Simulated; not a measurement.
We look at the energy of the reaction between neutral defects in GaAs (zinc blende, F-43m). Reaction: cell B + 2 H (atom) → cell A. The sign is products less reactants.

Cell A: a supercell of 64 sites of GaAs (zinc blende, F-43m) with an NH2 group in place of one As (N shifted off the site, with 2 H at 1.03 Å; the two H are equivalent by symmetry and 1.6 Å apart); spin state with PBE: run without spin, k-point mesh 2×2×2.
```yaml
crystal:
  lattice:
    - [11.35236, 0.00000, 0.00000]
    - [0.00000, 11.35236, 0.00000]
    - [0.00000, 0.00000, 11.35236]
  atoms:
    - { symbol: Ga, position: [0.99941, 0.99941, 0.99280] }
    - { symbol: As, position: [0.12169, 0.12169, 0.12384] }
    - { symbol: Ga, position: [0.99791, 0.24825, 0.24746] }
    - { symbol: As, position: [0.12323, 0.38039, 0.36288] }
    - { symbol: Ga, position: [0.24825, 0.99791, 0.24746] }
    - { symbol: As, position: [0.38039, 0.12323, 0.36288] }
    - { symbol: Ga, position: [0.24743, 0.24743, 0.00211] }
    - { symbol: As, position: [0.37500, 0.37500, 0.12134] }
    - { symbol: Ga, position: [0.00658, 0.00658, 0.49750] }
    - { symbol: As, position: [0.14480, 0.14480, 0.60514] }
    - { symbol: Ga, position: [0.00647, 0.24815, 0.73738] }
    - { symbol: As, position: [0.11823, 0.36976, 0.87862] }
    - { symbol: Ga, position: [0.24815, 0.00647, 0.73738] }
    - { symbol: As, position: [0.36976, 0.11823, 0.87862] }
    - { symbol: Ga, position: [0.28656, 0.28656, 0.46785] }
    - { symbol: N, position: [0.37500, 0.37500, 0.71733] }
    - { symbol: Ga, position: [0.99251, 0.50149, 0.99371] }
    - { symbol: As, position: [0.11914, 0.63086, 0.11200] }
    - { symbol: Ga, position: [0.99877, 0.75123, 0.24637] }
    - { symbol: As, position: [0.12496, 0.87316, 0.37378] }
    - { symbol: Ga, position: [0.24328, 0.50672, 0.23507] }
    - { symbol: As, position: [0.36961, 0.62677, 0.36288] }
    - { symbol: Ga, position: [0.24851, 0.75749, 0.99371] }
    - { symbol: As, position: [0.37500, 0.87500, 0.12283] }
    - { symbol: Ga, position: [0.00345, 0.49964, 0.49804] }
    - { symbol: As, position: [0.13528, 0.61472, 0.62726] }
    - { symbol: Ga, position: [0.00260, 0.74740, 0.74247] }
    - { symbol: As, position: [0.12507, 0.87905, 0.86421] }
    - { symbol: Ga, position: [0.25429, 0.49571, 0.77460] }
    - { symbol: As, position: [0.38024, 0.63177, 0.87862] }
    - { symbol: Ga, position: [0.25036, 0.74655, 0.49804] }
    - { symbol: As, position: [0.37500, 0.87500, 0.61990] }
    - { symbol: Ga, position: [0.50149, 0.99251, 0.99371] }
    - { symbol: As, position: [0.63086, 0.11914, 0.11200] }
    - { symbol: Ga, position: [0.50672, 0.24328, 0.23507] }
    - { symbol: As, position: [0.62677, 0.36961, 0.36288] }
    - { symbol: Ga, position: [0.75123, 0.99877, 0.24637] }
    - { symbol: As, position: [0.87316, 0.12496, 0.37378] }
    - { symbol: Ga, position: [0.75749, 0.24851, 0.99371] }
    - { symbol: As, position: [0.87500, 0.37500, 0.12283] }
    - { symbol: Ga, position: [0.49964, 0.00345, 0.49804] }
    - { symbol: As, position: [0.61472, 0.13528, 0.62726] }
    - { symbol: Ga, position: [0.49571, 0.25429, 0.77460] }
    - { symbol: As, position: [0.63177, 0.38024, 0.87862] }
    - { symbol: Ga, position: [0.74740, 0.00260, 0.74247] }
    - { symbol: As, position: [0.87905, 0.12507, 0.86421] }
    - { symbol: Ga, position: [0.74655, 0.25036, 0.49804] }
    - { symbol: As, position: [0.87500, 0.37500, 0.61990] }
    - { symbol: Ga, position: [0.50257, 0.50257, 0.00211] }
    - { symbol: As, position: [0.62831, 0.62831, 0.12384] }
    - { symbol: Ga, position: [0.50175, 0.75209, 0.24746] }
    - { symbol: As, position: [0.62504, 0.87684, 0.37378] }
    - { symbol: Ga, position: [0.75209, 0.50175, 0.24746] }
    - { symbol: As, position: [0.87684, 0.62504, 0.37378] }
    - { symbol: Ga, position: [0.75059, 0.75059, 0.99280] }
    - { symbol: As, position: [0.87500, 0.87500, 0.11925] }
    - { symbol: Ga, position: [0.46344, 0.46344, 0.46785] }
    - { symbol: As, position: [0.60520, 0.60520, 0.60514] }
    - { symbol: Ga, position: [0.50185, 0.74353, 0.73738] }
    - { symbol: As, position: [0.62493, 0.87095, 0.86421] }
    - { symbol: Ga, position: [0.74353, 0.50185, 0.73738] }
    - { symbol: As, position: [0.87095, 0.62493, 0.86421] }
    - { symbol: Ga, position: [0.74342, 0.74342, 0.49750] }
    - { symbol: As, position: [0.87500, 0.87500, 0.61843] }
    - { symbol: H, position: [0.42510, 0.42510, 0.66051] }
    - { symbol: H, position: [0.32490, 0.32490, 0.66051] }
```

Cell B: a supercell of 64 sites of GaAs (zinc blende, F-43m) with N on an As site (4 Ga at 2.08 Å); spin state with PBE: run without spin, k-point mesh 2×2×2.
```xyz
64
Lattice="11.3524 0.0000 0.0000 0.0000 11.3524 0.0000 0.0000 0.0000 11.3524" Properties=species:S:1:pos:R:3 pbc="T T T"
Ga    -0.0001    -0.0001     0.0001
As     1.4243     1.4243     1.4196
Ga     0.0328     2.8428     2.8709
As     1.4905     4.2527     4.3286
Ga     2.8428     0.0328     2.8709
As     4.2527     1.4905     4.3286
Ga     2.8379     2.8379    -0.0115
As     4.2571     4.2571     1.4190
Ga     0.0328     0.0328     5.6809
As     1.4905     1.4905     7.0908
Ga     0.0115     2.8379     8.5145
As     1.4905     4.2616     9.8619
Ga     2.8379     0.0115     8.5145
As     4.2616     1.4905     9.8619
Ga     3.0590     3.0590     5.8971
N      4.2571     4.2571     7.0952
Ga     0.0328     5.6715    -0.0328
As     1.4243     7.0900     1.4185
Ga    -0.0001     8.5143     2.8380
As     1.4243     9.9339     4.2624
Ga     2.8379     5.6764     2.8496
As     4.2616     7.0238     4.3286
Ga     2.8428     8.4815    -0.0328
As     4.2571     9.9333     1.4190
Ga     0.0115     5.6764     5.6760
As     1.4905     7.0238     7.0997
Ga     0.0328     8.4815     8.5096
As     1.4243     9.9328     9.9281
Ga     3.0590     5.4553     8.2934
As     4.2527     7.0238     9.8619
Ga     2.8379     8.5027     5.6760
As     4.2571     9.9333     7.0952
Ga     5.6715     0.0328    -0.0328
As     7.0900     1.4243     1.4185
Ga     5.6764     2.8379     2.8496
As     7.0238     4.2616     4.3286
Ga     8.5143    -0.0001     2.8380
As     9.9339     1.4243     4.2624
Ga     8.4815     2.8428    -0.0328
As     9.9333     4.2571     1.4190
Ga     5.6764     0.0115     5.6760
As     7.0238     1.4905     7.0997
Ga     5.4553     3.0590     8.2934
As     7.0238     4.2527     9.8619
Ga     8.4815     0.0328     8.5096
As     9.9328     1.4243     9.9281
Ga     8.5027     2.8379     5.6760
As     9.9333     4.2571     7.0952
Ga     5.6764     5.6764    -0.0115
As     7.0900     7.0900     1.4196
Ga     5.6715     8.4815     2.8709
As     7.0900     9.9328     4.2624
Ga     8.4815     5.6715     2.8709
As     9.9328     7.0900     4.2624
Ga     8.5143     8.5143     0.0001
As     9.9333     9.9333     1.4190
Ga     5.4553     5.4553     5.8971
As     7.0238     7.0238     7.0908
Ga     5.6764     8.5027     8.5145
As     7.0900     9.9339     9.9281
Ga     8.5027     5.6764     8.5145
As     9.9339     7.0900     9.9281
Ga     8.4815     8.4815     5.6809
As     9.9333     9.9333     7.0952
```

Reference: an isolated H atom (doublet) in a box of 11 × 11 × 12 Å.

Plane-wave PAW calculations with the program, its PAW set soft_1, cutoff 420 eV, 500 eV for r2SCAN. The structures are at rest with PBE+D3(BJ), within the held lattices; other levels are single points on them. Neutral cells; Fermi-Dirac smearing of at most 0.05 eV in the solids, energies taken to zero width. The lattices are those relaxed with PBE+D3(BJ), so at other levels the solids can be strained, which adds to the spread. Larger cells are relaxed from a start prepared with the learned potential CHGNet till forces fall under 0.03 eV/Å, which some starts already meet. A dispersion term (D3(BJ), or D4 for r2SCAN) was computed beside these levels and is taken off wherever the name lacks it. Nuclei at rest; no vibrational terms. Cells are local rest points, mostly with their start's symmetry. Values are for these cell sizes. Cell A has symmetry Cmm2 within 0.02 Å and got no random move, so less symmetric positions, which may lie lower, weren't tried.

Problem. What value does r2SCAN+D4 give?

Solution. -4.21 eV, for cell B + 2 H (atom) → cell A.

Problem. List the value at the remaining levels and say how far they part.

Solution. 
```
Functional  value (eV)  less r2SCAN+D4
----------  ----------  --------------
PBE              -3.93            0.28
r2SCAN           -4.14            0.07
```

The levels shown span 0.28 eV, from r2SCAN+D4 (-4.21) to PBE (-3.93).
